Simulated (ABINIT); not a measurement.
ABINIT run on MgSiN₂ (Pna2_1, 16 atoms in the cell): self-consistent single point.

Computed with PBE-D3(BJ), norm-conserving pseudopotentials (PseudoDojo nc-sr-05 PBE standard) (plane waves; ABINIT).

```
MgSiN2
1.0
    5.24406     0.00000     0.00000
    0.00000     6.43006     0.00000
    0.00000     0.00000     4.96069
Mg Si N
4 4 8
Direct
  0.58334   0.87704   0.98722
  0.41666   0.12296   0.48722
  0.91666   0.37704   0.48722
  0.08334   0.62296   0.98722
  0.07003   0.12545   0.00043
  0.92997   0.87455   0.50043
  0.42997   0.62545   0.50043
  0.57003   0.37455   0.00043
  0.60950   0.84399   0.41111
  0.39050   0.15601   0.91111
  0.89050   0.34399   0.91111
  0.10950   0.65601   0.41111
  0.54835   0.40507   0.34726
  0.45165   0.59493   0.84726
  0.95165   0.90507   0.84726
  0.04835   0.09493   0.34726
```

Reference input (self-consistent single point, DFT, PBE, plane waves, norm-conserving pseudopotentials (PseudoDojo nc-sr-05 PBE standard)): pseudos = [Mg.upf, Si.upf, N.upf]; ecut = 42 Ha; ixc = 11; occopt = 1; ngkpt = 3 3 4; nshiftk = 1; shiftk = 0 0 0; potentials = PseudoDojo nc-sr-05 PBE standard; nband = 50; kptopt = 1; nstep = 80; toldfe = 1e-09 Ha. This run's input differs from it in these lines:

```diff
@@ -31,2 +31,4 @@
 ixc 11
+vdw_xc 7
+vdw_tol 1.0e-10
 occopt 1
```

Output, abridged:

```
--- !BeginCycle
solver: {iscf: 7, nstep: 80, nline: 4, wfoptalg: 0, }
tolerances: {toldfe: 1.00E-09, }
...

     iter   Etot(hartree)      deltaE(h)  residm     vres2
 ETOT  1  -337.20092672623    -3.372E+02 1.693E-01 3.232E+03
 ETOT  2  -337.77911769052    -5.782E-01 1.828E-02 1.862E+03
 ETOT  3  -338.34702562852    -5.679E-01 8.064E-03 2.493E+01
 ETOT  4  -338.35316663780    -6.141E-03 2.529E-03 2.973E-01
 ETOT  5  -338.35323493774    -6.830E-05 1.325E-03 1.462E-02
 ETOT  6  -338.35323645423    -1.516E-06 6.310E-04 1.104E-02
 ETOT  7  -338.35323807284    -1.619E-06 9.915E-04 7.784E-04
 ETOT  8  -338.35323821142    -1.386E-07 7.353E-04 6.364E-06
 ETOT  9  -338.35323821236    -9.370E-10 7.749E-04 5.772E-07
 ETOT 10  -338.35323821246    -1.048E-10 4.720E-04 2.651E-08
 At SCF step   10, etot is converged :
  for the second time, diff in etot=  1.048E-10 < toldfe=  1.000E-09

 Cartesian components of stress tensor (hartree/bohr^3)
  sigma(1 1)= -9.51291787E-05  sigma(3 2)=  0.00000000E+00
  sigma(2 2)= -1.08401449E-04  sigma(3 1)=  0.00000000E+00
  sigma(3 3)= -1.00873220E-04  sigma(2 1)=  0.00000000E+00

 ----iterations are completed or convergence reached----

 reduced coordinates (array xred) for   16 atoms
       0.583339998544      0.877039997260      0.987219997872
       0.416659997087      0.122959998371      0.487219997872
       0.916659997087      0.377039997260      0.487219997872
       0.083339998544      0.622959998371      0.987219997872
       0.070029998602      0.125449998358      0.000429999997
       0.929969997029      0.874549997273      0.500429999997
   [... lines left out ...]
 Fermi (or HOMO) energy (hartree) =   0.19357   Average Vxc (hartree)=  -0.40078
 Fermi (or HOMO) energy (eV) =   5.26738   Average Vxc (eV)= -10.90577
   [... lines left out ...]
total_energy        : -3.38353238212463E+02
total_energy_eV     : -9.20705984527334E+03
band_energy         : -5.17039422333792E+01
...

-Cartesian components of stress tensor (GPa)         [Pressure=  2.9853E+00 GPa]
- sigma(1 1)= -2.79879659E+00  sigma(3 2)=  0.00000000E+00
- sigma(2 2)= -3.18928020E+00  sigma(3 1)=  0.00000000E+00
- sigma(3 3)= -2.96779210E+00  sigma(2 1)=  0.00000000E+00

 Calculation completed.
```

The run converged in 10 iterations. Against the reference run the pressure goes from 7.56 to 2.99 GPa, the largest force moves little (0.261 to 0.264 eV/Å) and the gap on the mesh stays at 4.347 eV.

The starting cell comes from a database of computed structures (which also holds hypothetical and non-ambient phases and stackings), without a prior relaxation at this level. Its lattice was rescaled by a random factor within 2.5 % of one.

Cost on one core of a shared machine: roughly 4 min.
